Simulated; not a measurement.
Start of a relaxation of GaP/GaP0.25As0.75 wurtzite (0001) superlattice on GaP (GaP held in this type, which need not be the stable form; the alloy is one fixed pattern in a 16-atom cell, repeated, and so ordered):

```yaml
crystal:
  lattice:
    - [7.76319, 0.00000, 0.00000]
    - [-3.88160, 6.72312, 0.00000]
    - [0.00000, 0.00000, 39.44621]
  atoms:
    - { symbol: Ga, position: [0.16667, 0.33333, 0.00000] }
    - { symbol: Ga, position: [0.16667, 0.83333, 0.00000] }
    - { symbol: Ga, position: [0.66667, 0.33333, 0.00000] }
    - { symbol: Ga, position: [0.66667, 0.83333, 0.00000] }
    - { symbol: P, position: [0.16667, 0.33333, 0.06096] }
    - { symbol: P, position: [0.16667, 0.83333, 0.06096] }
    - { symbol: P, position: [0.66667, 0.33333, 0.06096] }
    - { symbol: P, position: [0.66667, 0.83333, 0.06096] }
    - { symbol: Ga, position: [0.33333, 0.16667, 0.08107] }
    - { symbol: Ga, position: [0.33333, 0.66667, 0.08107] }
    - { symbol: Ga, position: [0.83333, 0.16667, 0.08107] }
    - { symbol: Ga, position: [0.83333, 0.66667, 0.08107] }
    - { symbol: P, position: [0.33333, 0.16667, 0.14203] }
    - { symbol: P, position: [0.33333, 0.66667, 0.14203] }
    - { symbol: P, position: [0.83333, 0.16667, 0.14203] }
    - { symbol: P, position: [0.83333, 0.66667, 0.14203] }
    - { symbol: Ga, position: [0.16667, 0.33333, 0.16214] }
    - { symbol: Ga, position: [0.16667, 0.83333, 0.16214] }
    - { symbol: Ga, position: [0.66667, 0.33333, 0.16214] }
    - { symbol: Ga, position: [0.66667, 0.83333, 0.16214] }
    - { symbol: P, position: [0.16667, 0.33333, 0.22310] }
    - { symbol: P, position: [0.16667, 0.83333, 0.22310] }
    - { symbol: P, position: [0.66667, 0.33333, 0.22310] }
    - { symbol: P, position: [0.66667, 0.83333, 0.22310] }
    - { symbol: Ga, position: [0.33333, 0.16667, 0.24321] }
    - { symbol: Ga, position: [0.33333, 0.66667, 0.24321] }
    - { symbol: Ga, position: [0.83333, 0.16667, 0.24321] }
    - { symbol: Ga, position: [0.83333, 0.66667, 0.24321] }
    - { symbol: P, position: [0.33333, 0.16667, 0.30417] }
    - { symbol: P, position: [0.33333, 0.66667, 0.30417] }
    - { symbol: P, position: [0.83333, 0.16667, 0.30417] }
    - { symbol: P, position: [0.83333, 0.66667, 0.30417] }
    - { symbol: Ga, position: [0.16667, 0.33333, 0.32428] }
    - { symbol: Ga, position: [0.16667, 0.83333, 0.32428] }
    - { symbol: Ga, position: [0.66667, 0.33333, 0.32428] }
    - { symbol: Ga, position: [0.66667, 0.83333, 0.32428] }
    - { symbol: P, position: [0.16667, 0.33333, 0.38524] }
    - { symbol: P, position: [0.16667, 0.83333, 0.38524] }
    - { symbol: P, position: [0.66667, 0.33333, 0.38524] }
    - { symbol: P, position: [0.66667, 0.83333, 0.38524] }
    - { symbol: Ga, position: [0.33333, 0.16667, 0.40534] }
    - { symbol: Ga, position: [0.33333, 0.66667, 0.40534] }
    - { symbol: Ga, position: [0.83333, 0.16667, 0.40534] }
    - { symbol: Ga, position: [0.83333, 0.66667, 0.40534] }
    - { symbol: P, position: [0.33333, 0.16667, 0.46631] }
    - { symbol: P, position: [0.33333, 0.66667, 0.46631] }
    - { symbol: P, position: [0.83333, 0.16667, 0.46631] }
    - { symbol: P, position: [0.83333, 0.66667, 0.46631] }
    - { symbol: Ga, position: [0.16667, 0.33333, 0.48641] }
    - { symbol: Ga, position: [0.16667, 0.83333, 0.48641] }
    - { symbol: Ga, position: [0.66667, 0.33333, 0.48641] }
    - { symbol: Ga, position: [0.66667, 0.83333, 0.48641] }
    - { symbol: As, position: [0.16667, 0.33333, 0.55078] }
    - { symbol: P, position: [0.16667, 0.83333, 0.55078] }
    - { symbol: As, position: [0.66667, 0.33333, 0.55078] }
    - { symbol: As, position: [0.66667, 0.83333, 0.55078] }
    - { symbol: Ga, position: [0.33333, 0.16667, 0.57201] }
    - { symbol: Ga, position: [0.33333, 0.66667, 0.57201] }
    - { symbol: Ga, position: [0.83333, 0.16667, 0.57201] }
    - { symbol: Ga, position: [0.83333, 0.66667, 0.57201] }
    - { symbol: As, position: [0.33333, 0.16667, 0.63638] }
    - { symbol: As, position: [0.33333, 0.66667, 0.63638] }
    - { symbol: P, position: [0.83333, 0.16667, 0.63638] }
    - { symbol: As, position: [0.83333, 0.66667, 0.63638] }
    - { symbol: Ga, position: [0.16667, 0.33333, 0.65761] }
    - { symbol: Ga, position: [0.16667, 0.83333, 0.65761] }
    - { symbol: Ga, position: [0.66667, 0.33333, 0.65761] }
    - { symbol: Ga, position: [0.66667, 0.83333, 0.65761] }
    - { symbol: As, position: [0.16667, 0.33333, 0.72198] }
    - { symbol: P, position: [0.16667, 0.83333, 0.72198] }
    - { symbol: As, position: [0.66667, 0.33333, 0.72198] }
    - { symbol: As, position: [0.66667, 0.83333, 0.72198] }
    - { symbol: Ga, position: [0.33333, 0.16667, 0.74321] }
    - { symbol: Ga, position: [0.33333, 0.66667, 0.74321] }
    - { symbol: Ga, position: [0.83333, 0.16667, 0.74321] }
    - { symbol: Ga, position: [0.83333, 0.66667, 0.74321] }
    - { symbol: As, position: [0.33333, 0.16667, 0.80758] }
    - { symbol: As, position: [0.33333, 0.66667, 0.80758] }
    - { symbol: P, position: [0.83333, 0.16667, 0.80758] }
    - { symbol: As, position: [0.83333, 0.66667, 0.80758] }
    - { symbol: Ga, position: [0.16667, 0.33333, 0.82880] }
    - { symbol: Ga, position: [0.16667, 0.83333, 0.82880] }
    - { symbol: Ga, position: [0.66667, 0.33333, 0.82880] }
    - { symbol: Ga, position: [0.66667, 0.83333, 0.82880] }
    - { symbol: As, position: [0.16667, 0.33333, 0.89317] }
    - { symbol: P, position: [0.16667, 0.83333, 0.89317] }
    - { symbol: As, position: [0.66667, 0.33333, 0.89317] }
    - { symbol: As, position: [0.66667, 0.83333, 0.89317] }
    - { symbol: Ga, position: [0.33333, 0.16667, 0.91440] }
    - { symbol: Ga, position: [0.33333, 0.66667, 0.91440] }
    - { symbol: Ga, position: [0.83333, 0.16667, 0.91440] }
    - { symbol: Ga, position: [0.83333, 0.66667, 0.91440] }
    - { symbol: As, position: [0.33333, 0.16667, 0.97877] }
    - { symbol: As, position: [0.33333, 0.66667, 0.97877] }
    - { symbol: P, position: [0.83333, 0.16667, 0.97877] }
    - { symbol: As, position: [0.83333, 0.66667, 0.97877] }
```

Calculation: PBE (plane waves to 420 eV, PAW). Scalar-relativistic, without spin–orbit coupling. Its k-point mesh 5×5×1, Fermi–Dirac width 0.01 eV.

Held fixed: cell quantities a, b, angles; free forces relaxed under 0.025 eV/Å.

Problem. What does it relax into, and how much energy is released?

Solution. The energy falls by 0.953 eV, and the end has space group P3m1, which the start had and the run cannot lower.

```yaml
crystal:
  lattice:
    - [7.76319, 0.00000, 0.00000]
    - [-3.88160, 6.72312, 0.00000]
    - [0.00000, 0.00000, 39.22040]
  atoms:
    - { symbol: Ga, position: [0.16052, 0.33026, 0.99892] }
    - { symbol: Ga, position: [0.16667, 0.83333, 0.99972] }
    - { symbol: Ga, position: [0.66974, 0.33026, 0.99892] }
    - { symbol: Ga, position: [0.66974, 0.83948, 0.99892] }
    - { symbol: P, position: [0.16582, 0.33291, 0.05990] }
    - { symbol: P, position: [0.16667, 0.83333, 0.06040] }
    - { symbol: P, position: [0.66709, 0.33291, 0.05990] }
    - { symbol: P, position: [0.66709, 0.83418, 0.05990] }
    - { symbol: Ga, position: [0.33359, 0.16718, 0.08047] }
    - { symbol: Ga, position: [0.33359, 0.66641, 0.08047] }
    - { symbol: Ga, position: [0.83333, 0.16667, 0.08079] }
    - { symbol: Ga, position: [0.83282, 0.66641, 0.08047] }
    - { symbol: P, position: [0.33349, 0.16699, 0.14151] }
    - { symbol: P, position: [0.33349, 0.66651, 0.14151] }
    - { symbol: P, position: [0.83333, 0.16667, 0.14171] }
    - { symbol: P, position: [0.83301, 0.66651, 0.14151] }
    - { symbol: Ga, position: [0.16678, 0.33339, 0.16211] }
    - { symbol: Ga, position: [0.16667, 0.83333, 0.16194] }
    - { symbol: Ga, position: [0.66661, 0.33339, 0.16211] }
    - { symbol: Ga, position: [0.66661, 0.83322, 0.16211] }
    - { symbol: P, position: [0.16668, 0.33334, 0.22311] }
    - { symbol: P, position: [0.16667, 0.83333, 0.22300] }
    - { symbol: P, position: [0.66666, 0.33334, 0.22311] }
    - { symbol: P, position: [0.66666, 0.83332, 0.22311] }
    - { symbol: Ga, position: [0.33329, 0.16658, 0.24358] }
    - { symbol: Ga, position: [0.33329, 0.66671, 0.24358] }
    - { symbol: Ga, position: [0.83333, 0.16667, 0.24364] }
    - { symbol: Ga, position: [0.83342, 0.66671, 0.24358] }
    - { symbol: P, position: [0.33331, 0.16662, 0.30458] }
    - { symbol: P, position: [0.33331, 0.66669, 0.30458] }
    - { symbol: P, position: [0.83333, 0.16667, 0.30468] }
    - { symbol: P, position: [0.83338, 0.66669, 0.30458] }
    - { symbol: Ga, position: [0.16691, 0.33345, 0.32514] }
    - { symbol: Ga, position: [0.16667, 0.83333, 0.32509] }
    - { symbol: Ga, position: [0.66655, 0.33345, 0.32514] }
    - { symbol: Ga, position: [0.66655, 0.83309, 0.32514] }
    - { symbol: P, position: [0.16719, 0.33359, 0.38618] }
    - { symbol: P, position: [0.16667, 0.83333, 0.38610] }
    - { symbol: P, position: [0.66641, 0.33359, 0.38618] }
    - { symbol: P, position: [0.66641, 0.83281, 0.38618] }
    - { symbol: Ga, position: [0.33301, 0.16603, 0.40680] }
    - { symbol: Ga, position: [0.33301, 0.66699, 0.40680] }
    - { symbol: Ga, position: [0.83333, 0.16667, 0.40636] }
    - { symbol: Ga, position: [0.83397, 0.66699, 0.40680] }
    - { symbol: P, position: [0.33280, 0.16560, 0.46790] }
    - { symbol: P, position: [0.33280, 0.66720, 0.46790] }
    - { symbol: P, position: [0.83333, 0.16667, 0.46723] }
    - { symbol: P, position: [0.83440, 0.66720, 0.46790] }
    - { symbol: Ga, position: [0.16579, 0.33289, 0.48779] }
    - { symbol: Ga, position: [0.16667, 0.83333, 0.48918] }
    - { symbol: Ga, position: [0.66711, 0.33289, 0.48779] }
    - { symbol: Ga, position: [0.66711, 0.83421, 0.48779] }
    - { symbol: As, position: [0.16544, 0.33272, 0.55100] }
    - { symbol: P, position: [0.16667, 0.83333, 0.55053] }
    - { symbol: As, position: [0.66728, 0.33272, 0.55100] }
    - { symbol: As, position: [0.66728, 0.83456, 0.55100] }
    - { symbol: Ga, position: [0.32928, 0.15855, 0.57283] }
    - { symbol: Ga, position: [0.32928, 0.67072, 0.57283] }
    - { symbol: Ga, position: [0.83333, 0.16667, 0.57495] }
    - { symbol: Ga, position: [0.84145, 0.67072, 0.57283] }
    - { symbol: As, position: [0.33202, 0.16404, 0.63600] }
    - { symbol: As, position: [0.33202, 0.66798, 0.63600] }
    - { symbol: P, position: [0.83333, 0.16667, 0.63599] }
    - { symbol: As, position: [0.83596, 0.66798, 0.63600] }
    - { symbol: Ga, position: [0.15929, 0.32965, 0.65783] }
    - { symbol: Ga, position: [0.16667, 0.83333, 0.66051] }
    - { symbol: Ga, position: [0.67035, 0.32965, 0.65783] }
    - { symbol: Ga, position: [0.67035, 0.84071, 0.65783] }
    - { symbol: As, position: [0.16447, 0.33223, 0.72106] }
    - { symbol: P, position: [0.16667, 0.83333, 0.72142] }
    - { symbol: As, position: [0.66777, 0.33223, 0.72106] }
    - { symbol: As, position: [0.66777, 0.83553, 0.72106] }
    - { symbol: Ga, position: [0.32979, 0.15957, 0.74307] }
    - { symbol: Ga, position: [0.32979, 0.67021, 0.74307] }
    - { symbol: Ga, position: [0.83333, 0.16667, 0.74542] }
    - { symbol: Ga, position: [0.84043, 0.67021, 0.74307] }
    - { symbol: As, position: [0.33225, 0.16449, 0.80629] }
    - { symbol: As, position: [0.33225, 0.66775, 0.80629] }
    - { symbol: P, position: [0.83333, 0.16667, 0.80635] }
    - { symbol: As, position: [0.83551, 0.66775, 0.80629] }
    - { symbol: Ga, position: [0.15911, 0.32955, 0.82816] }
    - { symbol: Ga, position: [0.16667, 0.83333, 0.83069] }
    - { symbol: Ga, position: [0.67045, 0.32955, 0.82816] }
    - { symbol: Ga, position: [0.67045, 0.84089, 0.82816] }
    - { symbol: As, position: [0.16360, 0.33180, 0.89136] }
    - { symbol: P, position: [0.16667, 0.83333, 0.89166] }
    - { symbol: As, position: [0.66820, 0.33180, 0.89136] }
    - { symbol: As, position: [0.66820, 0.83640, 0.89136] }
    - { symbol: Ga, position: [0.33008, 0.16016, 0.91315] }
    - { symbol: Ga, position: [0.33008, 0.66992, 0.91315] }
    - { symbol: Ga, position: [0.83333, 0.16667, 0.91620] }
    - { symbol: Ga, position: [0.83984, 0.66992, 0.91315] }
    - { symbol: As, position: [0.33299, 0.16598, 0.97625] }
    - { symbol: As, position: [0.33299, 0.66701, 0.97625] }
    - { symbol: P, position: [0.83333, 0.16667, 0.97731] }
    - { symbol: As, position: [0.83402, 0.66701, 0.97625] }
```
